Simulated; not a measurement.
Input and output of a self-consistent single point for YbNi4Au (F-43m, 6 atoms in the cell) (unnamed code)

Method of the run: PBEsol, PAW files made with PBE (plane waves; the unnamed code).

This input was run:

Unnamed-code input:
```yaml
crystal:
  lattice:
    - [2.436815, 1.406896, 3.979300]
    - [-2.436815, 1.406896, 3.979300]
    - [0.000000, -2.813792, 3.979300]
  atoms:
    - { symbol: Yb, position: [0.250000, 0.250000, 0.250000] }
    - { symbol: Ni, position: [0.625010, 0.625010, 0.124980] }
    - { symbol: Ni, position: [0.124980, 0.625010, 0.625010] }
    - { symbol: Ni, position: [0.625010, 0.124980, 0.625010] }
    - { symbol: Ni, position: [0.625003, 0.625003, 0.625003] }
    - { symbol: Au, position: [0.000000, 0.000000, 0.000000] }
kpoints:
  mp_grid: { grid: [7, 7, 7] }
hamiltonian:
  xc: pbesol
  pseudopotentials: { paw: { folder: ./paw }, kind: paw }
scf:
  occupations: { method: gaussian, width: 0.272 eV }
output:
  forces: true
  eigenvalues: true
  stress: true
```

Log, with long lists cut:

```
WARN the atoms were moved onto the symmetric positions of the space group found under crystal.symmetry.tolerance 1.0e-5 (fractional …
WARN basis.ecutwfc = 420 eV, the default
WARN dft: RAYON_NUM_THREADS=1 ignored (pool sized by the plan → 1); use --threads N
Pseudopotentials: kind: paw
Pseudopotential: Yb, paw, valence charge 24
Pseudopotential: Ni, paw, valence charge 18
Pseudopotential: Au, paw, valence charge 19
Crystal: 6 atoms, lattice volume = 81.854 Å³
Basis set: ecut = 420 eV, 1639 PW (Γ), exchange–correlation on 72×72×72 points (8 copies of the dense FFT grid, shifted against one another)
Bands: 69, of which v1, the nominal top of the filled ones, is band 58 counted from 1 (57 counted from 0)
Symmetry: 24 space group operations
Space group: F-43m (ITA 216), of the structure as read, at distance tolerance 4.3e-5 Å
k-points: 20 of 343 (time reversal used)
PAW frozen core: Yb, regenerated for the run's functional, and the local potential with it
PAW frozen core: Ni, regenerated for the run's functional, and the local potential with it
PAW frozen core: Au, regenerated for the run's functional, and the local potential with it
Initial density: superposition of atomic densities (chi_scale 0.1, normalization cell, long waves kept (reshape's long-wave potential 0.00 eV rms))
Initial wavefunctions: pseudopotential atomic-orbital guess
Eigensolver: davidson
Functional: x = pbesol(κ = 0.804, μ = 0.12345679012345678), c = pbesol(β = 0.046)
SCF iter   1: F=—  HF=-49941.145491 eV  |F-HF|=—  |Δ(HF+E_count)|=         —  Δρ=5.18e-1  dr2=3.53e2  ethr=3.10e-3  ⟨swp⟩=5.8  Hψ=5701  notcnv=0
all-band conjugate gradients solve this SCF's bands
preconditioner: auto → Kerker (q_TF=auto, 2.887 Å⁻¹)
SCF iter   2: F=—  HF=-49915.414715 eV  |F-HF|=—  |Δ(HF+E_count)|=    2.57e1  Δρ=2.07e-1  dr2=4.70e1  ethr=3.10e-3  ⟨swp⟩=4.5  Hψ=3849  notcnv=0  defer=51
SCF iter   3: F=—  HF=-49909.184783 eV  |F-HF|=—  |Δ(HF+E_count)|=    6.23e0  Δρ=1.17e-1  dr2=2.07e1  ethr=3.10e-3  ⟨swp⟩=3.1  Hψ=3054  notcnv=0  defer=51
SCF iter   4: F=—  HF=-49907.766698 eV  |F-HF|=—  |Δ(HF+E_count)|=    1.42e0  Δρ=9.45e-2  dr2=5.94e0  ethr=3.10e-3  ⟨swp⟩=3.0  Hψ=2727  notcnv=0  defer=50
SCF iter   5: F=—  HF=-49907.449049 eV  |F-HF|=—  |Δ(HF+E_count)|=   3.18e-1  Δρ=1.74e-2  dr2=4.72e-1  ethr=3.10e-3  ⟨swp⟩=2.5  Hψ=2155  notcnv=0  defer=50
SCF iter   6: F=—  HF=-49907.293665 eV  |F-HF|=—  |Δ(HF+E_count)|=   1.55e-1  Δρ=2.28e-2  dr2=3.53e-1  ethr=4.10e-4  ⟨swp⟩=2.0  Hψ=2043  notcnv=0  defer=50
SCF iter   7: F=—  HF=-49907.309513 eV  |F-HF|=—  |Δ(HF+E_count)|=   1.58e-2  Δρ=1.51e-2  dr2=2.04e-1  ethr=3.07e-4  ⟨swp⟩=2.0  Hψ=1825  notcnv=0  defer=50
   [... 3 lines left out ...]
SCF iter  11: F=—  HF=-49907.300513 eV  |F-HF|=—  |Δ(HF+E_count)|=   2.55e-5  Δρ=2.38e-3  dr2=4.86e-3  ethr=3.95e-6  ⟨swp⟩=1.3  Hψ=1375  notcnv=0  defer=50
SCF iter  12: F=—  HF=-49907.300427 eV  |F-HF|=—  |Δ(HF+E_count)|=   8.57e-5  Δρ=9.09e-4  dr2=5.77e-4  ethr=3.95e-6  ⟨swp⟩=1.2  Hψ=1336  notcnv=0  defer=50
SCF iter  13: F=—  HF=-49907.300413 eV  |F-HF|=—  |Δ(HF+E_count)|=   1.42e-5  Δρ=1.41e-4  dr2=1.24e-5  ethr=5.02e-7  ⟨swp⟩=1.6  Hψ=1502  notcnv=0  defer=50
SCF iter  14: F=—  HF=-49907.300368 eV  |F-HF|=—  |Δ(HF+E_count)|=   4.45e-5  Δρ=3.40e-5  dr2=1.14e-6  ethr=1.08e-8  ⟨swp⟩=2.0  Hψ=2354  notcnv=0  defer=50
SCF iter  15: F=—  HF=-49907.300368 eV  |F-HF|=—  |Δ(HF+E_count)|=   2.85e-7  Δρ=1.81e-5  dr2=2.57e-7  ethr=9.88e-10  ⟨swp⟩=2.0  Hψ=2180  notcnv=0  defer=50
SCF iter  16: F=-49907.300368 eV  HF=-49907.300368 eV  |F-HF|=1.07e-8  |Δ(HF+E_count)|=   9.53e-9  Δρ=4.85e-6  dr2=1.29e-8  ethr=8.70e-11  ⟨swp⟩=14.9  Hψ=8086  notcnv=0
SCF 1 converged in 16 iterations: F = -49907.300368 eV  dr2 = 1.29e-8
SCF converged after 16 iterations
Free energy (F): -49907.300368 eV
Harris-Foulkes:  -49907.300368 eV  (|F-HF|=1.07e-8)
Internal energy: -49906.899141 eV  (E = F + TS)
E sigma→0 (E₀):  -49907.099755 eV
Entropy (-TS):   -0.401227 eV (-66.871 meV/atom)
Fermi energy:    18.112843 eV
--- Per-component energies (eV) ---
  E_band       = -1179.512417
  E_kinetic    = 2298.281049
  E_local      = -18507.586673  (includes V_loc(G=0)·N_el)
  E_nonlocal   = 570.350187
  E_hartree    = 9243.804577
  E_xc         = -828.782864
  E_vxc        = -1037.424337  (∫ρ·V_xc dr)
  E_paw        = -23466.916342  (= ΣΔE_a)
  E_vpaw       = -2990.759113  (= ΣTr[D̂ρ^β])
  E_aug_tail   = 0.005301  (compensation charges beyond the density's cutoff)
  E_ewald      = -19218.280278
  E_core_change = 2.225902  (= ΣΔE_core)
  E_smearing   = -0.401227  (= −TS)
  E_closure    = 0.000000  (closes the sum)
  Σ components = -49907.300368   (vs F -49907.300368, Δ=0.00e0)
--- Forces (eV/Å), atoms counted from 1 ---
  atom   1  Yb    -0.00000000    -0.00000000    -0.00000000
  atom   2  Ni     0.00000000     0.12611680    -0.04458902
  atom   3  Ni    -0.10922035    -0.06305840    -0.04458902
  atom   4  Ni     0.10922035    -0.06305840    -0.04458902
  atom   5  Ni     0.00000000     0.00000000     0.13376706
  atom   6  Au     0.00000000    -0.00000000     0.00000000
  max |Σ_I F_I| component: 8.85e-17 eV/Å
--- Stress (GPa, compression-positive) ---
       -3.335491      -0.000000       0.000000
       -0.000000      -3.335491       0.000000
       -0.000000       0.000000      -3.335491
  P = ⅓ Tr σ = -3.3355 GPa (-33.355 kbar)
  The stress holds the Pulay correction. Without it, at fixed plane waves, as pw.x and ABINIT print it: P = -3.4050 GPa
--- Band table (eV; the first three rows and the last of 20) ---
  k-point 0: bands = ["-87.4883", "-84.3970", "-84.3656", "-84.3656", "-84.3656", "-45.2467", "-45.0607", "-45.0607", "-45.0607", "-44.8711", "-44.8711", "-44.8433", "-44.8433", "-44.8433", "-44.7902", "-44.7902", "-44.7902", "-38.7718", "-38.7718", [...]
  k-point 1: bands = ["-87.4883", "-84.3959", "-84.3668", "-84.3656", "-84.3656", "-45.2393", "-45.0650", "-45.0592", "-45.0592", "-44.8695", "-44.8695", "-44.8466", "-44.8429", "-44.8429", "-44.7937", "-44.7937", "-44.7902", "-38.7719", "-38.7718", [...]
  k-point 2: bands = ["-87.4883", "-84.3929", "-84.3698", "-84.3656", "-84.3656", "-45.2204", "-45.0771", "-45.0560", "-45.0560", "-44.8654", "-44.8654", "-44.8539", "-44.8414", "-44.8414", "-44.8026", "-44.8026", "-44.7902", "-38.7720", "-38.7718", [...]
  k-point 19: bands = ["-87.4883", "-84.3835", "-84.3791", "-84.3656", "-84.3656", "-45.1614", "-45.1333", "-45.0471", "-45.0453", "-44.8654", "-44.8640", "-44.8515", "-44.8402", "-44.8270", "-44.8224", "-44.8129", "-44.8035", "-38.7721", [...]
```

The run converged in 16 iterations.

The starting cell comes from a database of computed structures (which also holds hypothetical and non-ambient phases and stackings), without a prior relaxation at this level. Spin-orbit coupling is off. Spin polarisation is off. With a pressure of about -3 GPa the cell is away from its equilibrium volume at this level. The unnamed code's pressure includes its estimate of the finite-basis (Pulay) stress.
